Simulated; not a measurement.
Density of states of BaSnO3 (Pm-3m) below the valence band maximum, r2SCAN with spin-orbit coupling, rigid bands; cell volume 70.5 Å³.

(energy from edge (eV), 10⁻³ states/eV/cell): (0.006, 246); (0.031, 1170); (0.056, 2310); (0.081, 2450); (0.106, 2550); (0.131, 2680); (0.156, 2830); (0.181, 2960); (0.206, 3160); (0.231, 3360); (0.256, 3610); (0.281, 3870); (0.319, 4280); (0.344, 4610); (0.369, 5010); (0.394, 5470); (0.419, 6200); (0.444, 8780); (0.469, 5660); (0.494, 5230); (0.519, 5290); (0.544, 6170); (0.569, 6230); (0.594, 6380)

### Question
What effective density of states at 300 K does this give (∫ g(E) exp(−E/k_BT) dE, both spins, divided by the cell's size)?

### Answer
3.4e20 cm⁻³, a density-of-states mass of 5.7 mₑ, valleys and band degeneracy included.

Geometry: cell and atoms relaxed with r2SCAN.
